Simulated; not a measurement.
A hypothetical phase is included: elements placed on a structure type, which no database files for this compound.

By PBEsol, the system below comes out a metal.

## Open channels of Ni (Fd-3m, diamond, 2 atoms a cell, 17.0 Å³ an atom, -7 GPa at this level) against energy

Level of theory: PBEsol (plane waves, PAW).

Direction: normal of (111); mesh across the current 30×30; rigid bands, no spin-orbit coupling. The ferromagnetic order is imposed.

```json
[
 {"E − E_F (eV)": "-1.5", "G/A (10¹⁵ S/m²)": "[?]"},
 {"E − E_F (eV)": "-1.3", "G/A (10¹⁵ S/m²)": "0.77"},
 {"E − E_F (eV)": "-1.1", "G/A (10¹⁵ S/m²)": "0.63"},
 {"E − E_F (eV)": "-0.9", "G/A (10¹⁵ S/m²)": "[?]"},
 {"E − E_F (eV)": "-0.7", "G/A (10¹⁵ S/m²)": "1.1"},
 {"E − E_F (eV)": "-0.5", "G/A (10¹⁵ S/m²)": "0.61"},
 {"E − E_F (eV)": "-0.3", "G/A (10¹⁵ S/m²)": "0.63"},
 {"E − E_F (eV)": "-0.1", "G/A (10¹⁵ S/m²)": "0.91"},
 {"E − E_F (eV)": "0.1", "G/A (10¹⁵ S/m²)": "0.95"},
 {"E − E_F (eV)": "0.3", "G/A (10¹⁵ S/m²)": "0.66"},
 {"E − E_F (eV)": "0.5", "G/A (10¹⁵ S/m²)": "0.70"},
 {"E − E_F (eV)": "0.7", "G/A (10¹⁵ S/m²)": "[?]"},
 {"E − E_F (eV)": "0.9", "G/A (10¹⁵ S/m²)": "0.65"},
 {"E − E_F (eV)": "1.1", "G/A (10¹⁵ S/m²)": "[?]"},
 {"E − E_F (eV)": "1.3", "G/A (10¹⁵ S/m²)": "0.93"},
 {"E − E_F (eV)": "1.5", "G/A (10¹⁵ S/m²)": "0.90"}
]
```

Problem. What belongs in the gaps?

Solution. 
- -1.5, G/A (10¹⁵ S/m²): 0.99
- -0.9, G/A (10¹⁵ S/m²): 1.2
- 0.7, G/A (10¹⁵ S/m²): 0.68
- 1.1, G/A (10¹⁵ S/m²): 0.89
